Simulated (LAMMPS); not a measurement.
Pressure dependence of W (bcc) at 2220 K, from the crystal.

Computed with MD with a machine-learned potential, pair style snap, file W_2940_2017_2.snap (LAMMPS).

```tsv
P (GPa)	state	volume	coordination number
0	crystal; no diffusion seen in 9.0 ps	16.818 ± 0.003 Å³/atom	14.0 (counted to 3.90 Å)
2	crystal; no diffusion seen in 9.0 ps	16.666 ± 0.002 Å³/atom	14.0 (counted to 3.90 Å)
5	crystal; no diffusion seen in 9.0 ps	16.463 ± 0.004 Å³/atom	14.0 (counted to 3.86 Å)
```

Caution: a run this short can hold a crystal over, or a liquid under, the potential's own melting point, which these runs don't give.

Estimate the isothermal bulk modulus at zero pressure. A parabola P(ln V) through the three points gives −dP/d ln V = 210 GPa at zero pressure.

States go by the mean squared displacement: a species diffuses where it passes 1.5 Å², still rises and gives D over 1e-6 cm²/s; a crystal has left its structure where atoms lie 0.35 Å off their sites on average or a cubic box changes its shape by 3 %, or the axial ratios of another lie 8 % off the starting cell's, which the potential's own relaxation can also do.

The ± values are statistical; the model's systematic error is not in them.
